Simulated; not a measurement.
Abridged output:

```
Relaxation: its limit of steps is 50 (relax.max_steps)
Pseudopotential: B, paw, valence charge 3
Pseudopotential: As, paw, valence charge 15
Crystal: 2 atoms, lattice volume = 28.330 Å³
Basis set: ecut = 420 eV, 537 PW (Γ), exchange–correlation on 48×48×48 points (8 copies of the dense FFT grid, shifted against one another)
Bands: 13, of which v1, the nominal top of the filled ones, is band 9 counted from 1 (8 counted from 0)
Symmetry: 6 space group operations
k-points: 189 of 1728 (time reversal used)
Functional: x = pbe(κ = 0.804, μ = 0.2195149727645171), c = pbe(β = 0.06672455060314922)
SCF iter   1: F=—  HF=-5012.095089 eV  |F-HF|=—  |Δ(HF+E_count)|=         —  Δρ=6.92e-4  dr2=5.10e-5  ethr=1.77e-3  ⟨swp⟩=5.4  Hψ=14214  notcnv=0
SCF iter   2: F=—  HF=-5012.095071 eV  |F-HF|=—  |Δ(HF+E_count)|=   1.83e-5  Δρ=4.10e-4  dr2=2.83e-5  ethr=2.84e-7  ⟨swp⟩=2.4  Hψ=5741  notcnv=0
SCF 1 converged in 6 iterations: F = -5012.095115 eV  dr2 = 1.61e-8
relax step   1: F+E_penalty+E_count = -5012.09511461 eV  Δ(F+E_penalty+E_count) = +0.000e0 eV  max|allowed force component| = 1.384e-1 eV/Å  Δτ_max = 0.0000 Å  P = -2.277 GPa  Ω = 28.330 Å³  fix = [a, b, gamma]  reactions: a -4.203, b -4.203 GPa  (6 SCF iters, dr2 threshold 1.00e-7 eV, accepted)
[... steps on the carried basis left out ...]
relax step   4: F+E_penalty+E_count = -5012.09601816 eV  Δ(F+E_penalty+E_count) = -1.822e-6 eV  max|allowed force component| = 1.159e-4 eV/Å  Δτ_max = 0.0005 Å  P = -2.768 GPa  Ω = 28.434 Å³  energy of the carried Pulay correction = -6.112e-5 eV  fix = [a, b, gamma]  reactions: a -4.152, b -4.152 GPa  (3 SCF iters, dr2 threshold 2.99e-8 eV, accepted)
Crystal: 2 atoms, lattice volume = 28.434 Å³
SCF iter   1: F=—  HF=-5012.096078 eV  |F-HF|=—  |Δ(HF+E_count)|=         —  Δρ=1.48e-5  dr2=2.23e-8  ethr=5.93e-8  ⟨swp⟩=2.7  Hψ=19856  notcnv=0
SCF iter   2: F=—  HF=-5012.096081 eV  |F-HF|=—  |Δ(HF+E_count)|=   3.31e-6  Δρ=7.33e-6  dr2=4.69e-9  ethr=1.24e-10  ⟨swp⟩=1.8  Hψ=2832  notcnv=0
SCF 5 converged in 5 iterations: F = -5012.096081 eV  dr2 = 7.68e-13
SCF converged after 5 iterations
Free energy (F): -5012.096081 eV
Internal energy: -5012.096081 eV  (E = F + TS)
E sigma→0 (E₀):  -5012.096081 eV
Entropy (-TS):   -0.000000 eV (-0.000 meV/atom)
Fermi energy:    11.064995 eV
--- Forces (eV/Å), atoms counted from 1 ---
  atom   1  B     -0.00000000     0.00000000    -0.00008602
  atom   2  As    -0.00000000    -0.00000000     0.00008595
--- Stress (GPa, compression-positive) ---
       -4.150960       0.000000       0.000000
        0.000000      -4.150960      -0.000000
        0.000000      -0.000000       0.004936
  P = ⅓ Tr σ = -2.7657 GPa (-27.657 kbar)
--- Relaxed structure (4 steps of the walk, 4 accepted, 1 SCFs on fresh bases) ---
  cell:  # Å, volume = 28.4338 Å³
    - [3.4431730081849397, -2.8257812130779976e-30, 4.678258536947975e-19]
    - [1.7215865040924698, 2.9818752947130425, 1.801124903683324e-11]
    - [1.7215865040924698, -0.993958431587742, 2.7694076752592047]
  atoms:
    - { symbol: B, position: [0.000807244429891263, -0.0004036222149456316, -0.0012108666448368947] }
    - { symbol: As, position: [0.4991927555701088, 0.25040362221494555, 0.7512108666448368] }
```

Q: What was computed, and what are the main results?

A: BAs, 2 atoms in the cell, with DFT with PBE, PAW potentials and a 420 eV plane-wave cutoff, spin-orbit coupling left out. The last SCF converged to F = -5012.096081 eV, or -2506.0480 eV per atom, at a pressure of -2.77 GPa. The total energy compares only with runs of the same code, potentials and settings.

The cells carry an imposed strain or load. Whether these cells are dynamically stable was not tested. The cell was made from BAs in the zinc blende structure (space group F-43m, No. 216) by this change: biaxial strain +1.25 %, plane normal [111], relaxed out of plane.

Keys are those of the program.
